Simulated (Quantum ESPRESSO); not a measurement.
## Several settings converged on Sr₂Mg (I4mm, 3 atoms in the cell)

```xyz
3
Lattice="-2.1288 2.1288 7.2837 2.1288 -2.1288 7.2837 2.1288 2.1288 -7.2837" Properties=species:S:1:pos:R:3 pbc="T T T"
Sr     0.0000     0.0000     5.2656
Sr     0.0000     0.0000     9.3519
Mg     0.0000     0.0000     0.0000
```

Base method: PBEsol, GBRV 1.5 ultrasoft (PBESOL) pseudopotentials (plane waves; Quantum ESPRESSO).

Base settings: ecutwfc = 40 Ry; ecutrho = 200 Ry; occupations = smearing; smearing = gauss; degauss = 0.0073499 Ry; potentials = {Sr: sr_pbesol_v1.uspp.F.UPF, Mg: mg_pbesol_v1.4.uspp.F.UPF}; K_POINTS = automatic 4 4 4 0 0 0; conv_thr = 1e-09 Ry; mixing_beta = 0.4.

The count of work is k-points × plane waves × bands × iterations; it is no time. 

**The plane-wave cutoff**

Moved along: ecutrho.

The mesh stays at the base's, so the ladder's end is converged at best in this setting alone.

Only quantities that move along the ladder and can be compared are tabulated.

| ecutwfc | free energy less the last step's (meV/atom) | pressure (GPa) | largest difference of a force vector from the last step's (eV/Å) | count of work / last |
|---|---|---|---|---|
| 14 Ry | 16181.35 | -186.43 | 0.114 | 0.062 |
| 18 Ry | 4144.30 | -62.74 | 0.021 | 0.069 |
| 22 Ry | 1062.61 | -21.02 | 0.008 | 0.092 |
| 28 Ry | 111.33 | -4.06 | 0.002 | 0.16 |
| 40 Ry | 3.14 | -1.02 | 0.000 | 0.25 |
| 96 Ry | 0.00 | -1.01 | 0.000 | 1.0 |

Coarsest ecutwfc that holds the pressure within 0.2 GPa of the last step, with all finer ones: 40 Ry, at 0.25 of the last step's count of work; the step before is off by 3.0 GPa.

Coarsest ecutwfc that holds the free energy within 5 meV/atom: not settled: the last two steps still differ by 3.1 meV/atom, over half the tolerance, so the ladder does not show it.

Coarsest ecutwfc that holds the forces within 0.005 eV/Å of the last step, with all finer ones: 28 Ry, at 0.16 of the last step's count of work; the step before is off by 0.008 eV/Å.

At the lowest cutoff the pressure lies 185 GPa under the last step's, the usual sign of Pulay stress in an incomplete plane-wave basis.

**The cutoff for other potential files**

Level: DFT, PBEsol, plane waves, SSSP 1.1.2 efficiency (PBE) pseudopotentials.

In this ladder: pseudopotentials = {Sr: Sr_pbe_v1.uspp.F.UPF, Mg: Mg.pbe-n-kjpaw_psl.0.3.0.UPF}; input_dft = pbesol. Moved along: ecutrho.

The second cell is the first with its lattice scaled by 0.98.

The mesh stays at the base's, so the ladder's end is converged at best in this setting alone.

Only quantities that move along the ladder and can be compared are tabulated.

| ecutwfc | free energy less the last step's (meV/atom) | energy of the compressed cell less the first (meV/atom) | pressure (GPa) | count of work / last |
|---|---|---|---|---|
| 18 Ry | 88.20 | -8.01 | -3.00 | 0.11 |
| 28 Ry | 4.86 | -9.50 | -1.02 | 0.21 |
| 40 Ry | 0.79 | -9.50 | -1.03 | 0.35 |
| 80 Ry | 0.00 | -9.52 | -1.01 | 1.0 |

Coarsest ecutwfc that holds the energy of the compressed cell less the first within 0.5 meV/atom of the last step, with all finer ones: 28 Ry, at 0.21 of the last step's count of work; the step before is off by 1.5 meV/atom.

Coarsest ecutwfc that holds the free energy within 2 meV/atom of the last step, with all finer ones: 40 Ry, at 0.35 of the last step's count of work; the step before is off by 4.9 meV/atom.

Coarsest ecutwfc that holds the pressure within 0.1 GPa of the last step, with all finer ones: 28 Ry, at 0.21 of the last step's count of work; the step before is off by 2.0 GPa.

The energy difference between the two cells stays within 1 meV/atom of the last step's from 28 Ry on, the total only from 40 Ry on: much of the error is common to both cells and cancels.

At the lowest cutoff the pressure lies 2.0 GPa under the last step's, the usual sign of Pulay stress in an incomplete plane-wave basis.

**The density cutoff**

The second cell is the first with its lattice scaled by 0.98.

The mesh stays at the base's, so the ladder's end is converged at best in this setting alone.

Only quantities that move along the ladder and can be compared are tabulated.

| ecutrho | energy of the compressed cell less the first (meV/atom) |
|---|---|
| 80 Ry | -10.12 |
| 160 Ry | -9.52 |
| 200 Ry | -9.51 |
| 640 Ry | -9.51 |

Coarsest ecutrho that holds the energy of the compressed cell less the first within 0.5 meV/atom of the last step, with all finer ones: 160 Ry; the step before is off by 0.60 meV/atom.

On the base run: the starting cell comes from a database of computed structures (which also holds hypothetical and non-ambient phases and stackings), without a prior relaxation at this level. Its lattice was rescaled by up to half a per cent. One atom was moved a little off its site on purpose. Without a gap this mesh is coarse (it stands for a supercell whose shortest vector is 17 Å).
